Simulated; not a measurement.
## Pressure series in MgTe

The parent structure is MgTe in the wurtzite structure (space group P6_3mc, No. 186; a = 4.5767 Å, c = 7.4564 Å).

Cell and atoms are relaxed at each pressure.

The values are results of plane-wave PAW DFT at the r2SCAN level (unnamed code 500 eV), scalar-relativistic without spin-orbit coupling, not measurements.

Candidates:
(a) pressure 45 GPa
(b) pressure 18 GPa
(c) pressure 30 GPa
(d) pressure 9 GPa

Base values:

```
Item       Result
---------  ------
c/a ratio   1.629
```

**Question.** Order them by c/a ratio, highest first.

**Answer.** (a) pressure 45 GPa (1.989), (c) pressure 30 GPa (1.819), (b) pressure 18 GPa (1.636), (d) pressure 9 GPa (1.631)

From pressure 45 GPa on, the axis ratios lie over 15 % from the base's, so the cell there is far from its starting form. Load acts through the strain it causes; cell and atoms are relaxed under it. Whether these cells are dynamically stable was not tested. Tetrahedral semiconductors of this kind turn to denser phases somewhere between about 1 and 50 GPa; those were not computed, so compressed cells here can lie past the real transition.
